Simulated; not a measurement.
## MoSe2: carrier doping

Start from MoSe₂ (space group P6_3/mmc, No. 194; layered, stacked along the Cartesian z axis).

```
CELL_PARAMETERS angstrom
      3.30541     0.00000     0.00000
     -1.65270     2.86257     0.00000
      0.00000     0.00000    13.09573
ATOMIC_POSITIONS crystal
  Mo 0.33333 0.66667 0.25000
  Mo 0.66667 0.33333 0.75000
  Se 0.33333 0.66667 0.62344
  Se 0.66667 0.33333 0.12344
  Se 0.66667 0.33333 0.37656
  Se 0.33333 0.66667 0.87656
```

Carriers are added at fixed cell with a uniform background, and the atoms are relaxed at each doping, so the gap shifts include that relaxation; the Fermi–Dirac width is that of 300 K.

Computed with r2SCAN+rVV10 (PAW, no spin-orbit coupling).

Notes on the quantities. Fermi level from band edge: Fermi level relative to the doped band's edge (positive inside the band; to 0.05 eV).

| variant | gap between the host's bands | Fermi level from band edge |
|---|---|---|
| undoped | 0.99 eV | – |
| electrons 2.0×10^21 cm⁻³ | 0.97 eV | +0.25 eV |
| electrons 3.0×10^21 cm⁻³ | 0.96 eV | +0.30 eV |
| electrons 5.0×10^21 cm⁻³ | … | … |
| holes 2.0×10^21 cm⁻³ | 1.00 eV | +0.45 eV |
| holes 3.0×10^21 cm⁻³ | 1.01 eV | +0.55 eV |
| holes 5.0×10^21 cm⁻³ | 1.01 eV | +0.65 eV |

Q: Fill in the withheld entries from the trend.

A: 
- electrons 5.0×10^21 cm⁻³, gap between the host's bands: 0.95 eV
- electrons 5.0×10^21 cm⁻³, Fermi level from band edge: +0.40 eV

Charged cell with a jellium background: band edges are those of the host's band count, energies are not comparable with the neutral cell, and many-body gap narrowing is missing. Whether these cells are dynamically stable was not tested.
